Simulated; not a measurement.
An input (PBEsol (PAW, no SOC)):

Input:
```yaml
crystal:
  lattice:
    - [0, 2.6260934278, 2.6260934278]
    - [2.6260934278, 0, 2.6260934278]
    - [2.6260934278, 2.6260934278, 0]
  atoms:
    - { symbol: Hf, position: [0, 0, 0] }
    - { symbol: C, position: [0.25, 0.25, 0.25] }
    - { symbol: C, position: [0.75, 0.75, 0.75] }
basis: { ecutwfc: 420, ecutrho_ratio: 4, xc_grid: 2, fft_grid_basis: typed }
kpoints: { mp_grid: { grid: [15, 15, 15] } }
hamiltonian:
  xc: pbesol
  dispersion: none
  pseudopotentials: { kind: paw }
scf: { occupations: { method: fermi_dirac, width: 0.05 }, convergence: { dr2_threshold: 0.0000000003 } }
output: { forces: true, stress: true }
checkpoint: { write: state.ck, write_every: 1000 }
```

**Question.** Which set-up lines will the program print for symmetry, k-points, plane waves at Γ and bands?

**Answer.** Space group Fm-3m (ITA 225) with 48 operations, k-points 120 of 3375, 725 plane waves at Γ, 21 bands.

A substituted structure can be a hypothetical phase: it was relaxed in the symmetry of its start and not tested for stability.
